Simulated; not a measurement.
Results of PBE0 (PAW) for rutile NiF2.

Run with plane-wave cutoff 460 eV, 6×6×8 k mesh (along the axes of the cell as run), Fermi–Dirac smearing 0.01 eV, spin-polarised with parallel moments, scalar-relativistic PAW data made under PBE.

Cell (relaxed at this level):

```yaml
crystal:
  lattice:
    - [4.67305, 0.00000, 0.00000]
    - [0.00000, 4.67305, 0.00000]
    - [0.00000, 0.00000, 3.09035]
  atoms:
    - { symbol: Ni, position: [0.00000, 0.00000, 0.00000], spin: 2.0 }
    - { symbol: Ni, position: [0.50000, 0.50000, 0.50000], spin: 2.0 }
    - { symbol: F, position: [0.30416, 0.30416, 0.00000] }
    - { symbol: F, position: [0.80416, 0.19584, 0.50000] }
    - { symbol: F, position: [0.19584, 0.80416, 0.50000] }
    - { symbol: F, position: [0.69584, 0.69584, 0.00000] }
```

Task: Give the computed band gap.

Result: 
* **band gap**: 6.30 eV (on the SCF k mesh) (direct)

Note: the magnetic order was assumed, not searched for or taken from measurement.

Spins in the cell block are starting values.

Computed values are for the static lattice.

The result took around 80 core-minutes (rough).
